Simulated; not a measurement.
## Zone-centre phonon calculation of Nb₃B₂ (P4/mbm, 10 atoms in the cell) at several settings

```
CELL_PARAMETERS angstrom
      6.23279     0.00000     0.00000
      0.00000     6.23279     0.00000
      0.00000     0.00000     3.31147
ATOMIC_POSITIONS crystal
  Nb 0.00000 0.00000 0.00000
  Nb 0.50000 0.50000 0.00000
  Nb 0.82173 0.32173 0.50000
  Nb 0.17827 0.67827 0.50000
  Nb 0.67827 0.82173 0.50000
  Nb 0.32173 0.17827 0.50000
  B  0.60513 0.10513 0.00000
  B  0.39487 0.89487 0.00000
  B  0.89487 0.60513 0.00000
  B  0.10513 0.39487 0.00000
```

Base: the program with PBEsol, default PAW files made with PBE. Its settings: basis.ecutwfc = 30.9 Ry; kpoints.mp_grid.grid = 5 5 8; hamiltonian.xc = pbesol; hamiltonian.pseudopotentials = {kind: paw} (the program's default PAW files); scf.occupations.method = methfessel_paxton; scf.occupations.width = 0.01 Ry. Starting volume 12.86 Å³ per atom.

Each line gives the change from the base single point and the result:

- kpoints.mp_grid.grid: 5 5 8 → 3 3 6; hamiltonian.xc: pbesol → lda; phonons.method: default → dfpt [DFT, LDA (PW92), plane waves, default PAW files made with PBE]: zone-centre frequencies (cm⁻¹; negative means imaginary) 0, 0, 0, 167, 174, 175, 175, 185, 185, 191, 202, 205, 219, 219, 226, 245, 267, 267, 449, 451, 451, 455, 455, 461, 496, 496, 523, 532, 582, 610.
- hamiltonian.xc: pbesol → lda; scf.convergence.dr2_threshold: default (1e-07 eV) → 0.0001 eV; phonons.method: default → dfpt [DFT, LDA (PW92), plane waves, default PAW files made with PBE]: zone-centre frequencies (cm⁻¹; negative means imaginary) 0, 0, 0, 178, 180, 189, 189, 190, 193, 193, 212, 224, 224, 238, 241, 245, 267, 267, 443, 454, 454, 461, 465, 465, 497, 497, 528, 531, 580, 617.

The starting cell comes from a database of computed structures (which also holds hypothetical and non-ambient phases and stackings), without a prior relaxation at this level. Spin polarisation is off. In the base run, with a pressure of about -8 GPa the cell is away from its equilibrium volume at this level.

Frequencies belong to this unrelaxed cell. It is a metal, so there is no LO-TO splitting. The two phonon runs differ in k-mesh and in SCF threshold (1e-11 eV in the first, 0.0001 eV in the second), and several modes shift by over 10 cm⁻¹ between them, so the frequencies aren't shown to be converged with the k-mesh.

Left out of this page: 1 run of the series outside the window shown, repeating another row's setting, or not comparable.

Keys are those of the program.
